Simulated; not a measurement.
Consider the energy of the planar defects of cell A: its excess over the perfect crystal divided by two times its cross-section, so a mean of the two. Reaction: 32 W (bcc) → cell A.

Cell A: a periodic cell of W (bcc, Im-3m) with two planar defects, composition W32, 17.6 Å² in cross-section and 30.1 Å long, its in-plane vectors held at the host's; spin state with PBE: run without spin, k-point mesh 9×9×1.
```xyz
32
Lattice="4.5024 0.0000 0.0000 2.2512 3.8976 0.1135 0.0000 1.7562 30.1546" Properties=species:S:1:pos:R:3 pbc="T T T"
W      5.0652     3.2993     0.8891
W      2.8140     2.0225     0.1104
W      2.8140     1.9450     2.7288
W      0.5628     0.6745     1.7278
W      0.5628     0.5929     4.4974
W      5.0652     3.2181     3.6564
W      5.0652     3.1373     6.4126
W      2.8140     1.8648     5.4693
W      2.8140     1.7844     8.2061
W      0.5628     0.5119     7.2627
W      0.5628     0.4311    10.0189
W      5.0652     3.0563     9.1780
W      5.0652     2.9746    11.9476
W      2.8140     1.7041    10.9466
W      2.8140     1.6267    13.5650
W      2.8140     4.2474    12.8997
W      2.8140     3.8343    27.7678
W      5.0652     2.5072    28.9788
W      5.0652     2.5832    26.0712
W      5.0652     5.1550    27.0589
W      2.8140     1.3376    24.1780
W      2.8140     3.9099    25.1446
W      2.8140     3.9889    22.4054
W      5.0652     2.6624    23.3039
W      5.0652     2.7430    20.5260
W      2.8140     1.4165    21.4246
W      2.8140     1.4955    18.6854
W      2.8140     4.0678    19.6520
W      2.8140     4.1480    16.8846
W      5.0652     2.8222    17.7588
W      5.0652     2.8981    14.8512
W      2.8140     1.5711    16.0621
```

Reference: W (bcc, Im-3m), 1 atom in the cell, the relaxed perfect crystal repeated, atoms not moved again; spin state with PBE: run without spin, k-point mesh 9×9×38 on the run's own vectors.

Computed with an electronic-structure code (plane waves, PAW), the program's default PAW set, cutoff 420 eV, 500 eV for r2SCAN. The structures are at rest with PBE, within the held lattices; other levels are single points on them. Neutral cells; Fermi-Dirac smearing of at most 0.10 eV in the solids, energies taken to zero width. The lattices are those relaxed with PBE, so at other levels the solids can be strained, which adds to the spread. Larger cells are relaxed from a start prepared with the learned potential CHGNet, on a coarser mesh till forces fall under 0.03 eV/Å, which some starts already meet. A dispersion term (D3(BJ), or D4 for r2SCAN) was computed beside these levels and is taken off wherever the name lacks it. Nuclei at rest; no vibrational terms. Cells are local rest points, mostly with their start's symmetry. Spin-orbit coupling is left out. Values are for these cell sizes. The meshes may leave some tens of mJ/m² unsettled. Cell A has symmetry C2/m within 0.02 Å and got no random move, so less symmetric positions, which may lie lower, weren't tried. Values are rounded to 10 mJ/m².

Question: Predict the value from r2SCAN.

Answer: 2580 mJ/m², for 32 W (bcc) → cell A.

Question: How does the value move with the functional?

Answer: 
```csv
Method,value (mJ/m²),less r2SCAN
PBE,2300,-280
```

The levels shown span 280 mJ/m², from PBE (2300) to r2SCAN (2580).

The program is a code for electronic structure.
